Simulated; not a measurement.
Take InP in the zinc blende structure (space group F-43m, No. 216; a = 5.879 Å) as the base.

Now apply this change: full substitution In → Ga; the structure is relaxed again.

Levels (PAW, earlier PAW set): PBEsol (420 eV, no spin-orbit coupling); r2SCAN (500 eV, scalar-relativistic without spin-orbit coupling); HSE06 (420 eV, scalar-relativistic without spin-orbit coupling); PBEsol+SOC (420 eV, noncollinear with spin-orbit coupling); HSE06+SOC (420 eV, with spin-orbit coupling).

One geometry, relaxed with PBEsol, under each level:

Notes on the quantities. electron mass: principal values; hole mass: degenerate bands, along [100].

The valence-band top lists the three highest levels at Γ (Kramers pairs under SOC), from the VBM.

| level | band gap | lowest conduction level above the VBM at special points | valence-band top at Γ | electron mass | hole mass | pressure |
|---|---|---|---|---|---|---|
| PBEsol | 1.45 eV | X 1.50 eV; L 1.60 eV; Γ 1.80 eV; U 2.06 eV | 0.00, 0.00, 0.00 eV | 0.22, 0.23, 1.1 mₑ (off the special points) | 0.11, 0.37, 0.37 mₑ (at Γ) | 0.0 kbar |
| r2SCAN | 1.84 eV | X 1.90 eV; L 2.07 eV; Γ 2.42 eV; U 2.47 eV | – | 0.23, 0.23, 1.1 mₑ (off the special points) | 0.13, 0.37, 0.37 mₑ (at Γ) | 6.3 kbar |
| HSE06 | [?] | [?] | – | – | – | – |
| PBEsol+SOC | 1.43 eV | X 1.47 eV; L 1.57 eV; Γ 1.77 eV; U 2.03 eV | 0.00, 0.00, -0.09 eV | 0.22, 0.23, 1.1 mₑ (off the special points) | 0.14, 0.36 mₑ (at Γ) | -0.1 kbar |
| HSE06+SOC | [?] | [?] | [?] | – | – | – |

**Question.** Give the withheld HSE06 and HSE06+SOC results.

**Answer.** 
- HSE06, band gap: 2.24 eV
- HSE06, lowest conduction level above the VBM at special points: X 2.27 eV; L 2.53 eV; Γ 2.85 eV
- HSE06+SOC, band gap: 2.21 eV
- HSE06+SOC, lowest conduction level above the VBM at special points: X 2.24 eV; L 2.50 eV; Γ 2.82 eV
- HSE06+SOC, valence-band top at Γ: 0.00, 0.00, -0.10 eV

Single points use the geometry relaxed with PBEsol. Their cutoffs differ, which shifts pressures a little. HSE06 gaps are upper bounds (no full band path). Differences between runs with and without spin-orbit coupling are approximate. Effective masses come from finite differences of ±0.01 Å⁻¹. Whether these cells are dynamically stable was not tested.
